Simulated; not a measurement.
Effective masses and thermopower of GaN (Imm2)

Here is the system:

```yaml
crystal:
  lattice:
    - [0.02987, 2.25649, 2.17444]
    - [2.25649, 0.02987, 2.17444]
    - [2.28636, 2.28636, 0.00000]
  atoms:
    - { symbol: Ga, position: [0.00230, 0.00230, 0.99770] }
    - { symbol: N, position: [0.24770, 0.24770, 0.25230] }
```

Method: PBE with spin-orbit coupling, rigid bands (plane waves, PAW). Condition of this run: biaxial stress in (110) of 8 GPa (compression positive) (the target of the relaxation). Cell: cell and atoms relaxed with PBEsol, then loaded as said.

| Quantity | Result |
|---|---|
| band gap | 1.81 eV |
| electron conductivity mass (300 K, dilute) | 0.186 (x), 0.186 (y), 0.176 (z) mₑ |
| hole conductivity mass (300 K, dilute) | 0.87 (x), 0.87 (y), 0.68 (z) mₑ |
| effective density of states N_c (300 K) | 1.9e18 cm⁻³ |
| effective density of states N_v (300 K) | 2.4e19 cm⁻³ |
| density-of-states mass, electrons | 0.178 mₑ |
| density-of-states mass, holes | 0.96 mₑ |
| Seebeck coefficient, n-type 1e19 cm⁻³, 300 K | -106 μV/K |
| best n-type power factor at 300 K for τ = 10 fs (best axis; densities from 1e16 to 1e21 cm⁻³ tried, whether or not they can be reached) | 1.68 μW/(cm·K²) at 1e19 cm⁻³ |
| Seebeck coefficient, p-type 1e19 cm⁻³, 300 K | 343 μV/K |
| best p-type power factor at 300 K for τ = 10 fs (best axis; densities from 1e16 to 1e21 cm⁻³ tried, whether or not they can be reached) | 15.5 μW/(cm·K²) at 3e20 cm⁻³ |

Rigid bands; masses and Seebeck coefficients take one relaxation time τ for all states and one kind of carrier; polarons and phonon drag are left out. Geometry: cell and atoms relaxed with PBEsol.

This is zinc-blende GaN, whose cubic symmetry the applied stress lowers to Imm2; it is not a separate phase. Zinc blende is metastable: the form stable at room temperature and pressure is wurtzite (space group No. 186). The masses are given along the Cartesian axes x, y and z. Under this stress the principal axes in the xy plane are [110] and [1-10], along which the masses differ, though those along x and y are equal.
